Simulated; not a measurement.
## NbIr3: element substitutions

Take NbIr₃ (space group P6_3/mmc, No. 194; a = 5.519 Å, c = 4.434 Å; a cell from a computed database, its experimental status unchecked) as the base.

Each row replaces one element on all its sites; cell and atoms are relaxed.

Method: DFT with PBEsol, PAW potentials and a 420 eV plane-wave cutoff, no SOC.

```tsv
variant	volume per atom	c/a ratio
base	14.62 Å³	0.803
Nb → V	13.61 Å³	0.798
Ir → C	10.06 Å³	1.176
Ir → Co	11.54 Å³	0.803
```

Whether these cells are dynamically stable was not tested. As relaxed here, NbC3 is a hypothetical phase, not in the database extracts checked. For VIr3 and NbCo3 in this form, whether it has been made was not checked. Starting moments died away, wholly or in part, for Nb → V and Ir → Co; another magnetic solution may exist. The final runs are not spin-polarised. NbC3 changed shape or symmetry markedly on relaxing and may have left the parent's structure type. NbC3 has a high density of states at the Fermi level and may be magnetic at this level.
